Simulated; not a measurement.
Tunnelling through a barrier is set by its complex band structure: the current falls as exp(−2κd) with the smallest κ.

Consider the following.

```xyz
8
Lattice="3.7695 0.0000 0.0000 -1.8848 3.2645 0.0000 0.0000 0.0000 15.9598" Properties=species:S:1:pos:R:3 pbc="T T T"
Ga     0.0000     2.1763     2.7678
Ga     1.8848     1.0882    13.1919
Ga     1.8848     1.0882    10.7477
Ga     0.0000     2.1763     5.2120
Se     0.0000     2.1763     9.5696
Se     1.8848     1.0882     6.3902
Se     1.8848     1.0882     1.5897
Se     0.0000     2.1763    14.3701
```

The cell was relaxed by PBE-D3(BJ).

Transport runs along the normal of the first two printed cell vectors, the (001) plane of the conventional cell.

The gap is the functional's own. No spin-orbit coupling. Mid-gap values are those at the computed energy nearest the middle.

Q: Give the band gap and the smallest decay constant κ at mid-gap that r2SCAN yields.

A: Gap 1.36 eV on a 12×12×2 mesh; κ = 0.101 1/Å, at the zone centre.
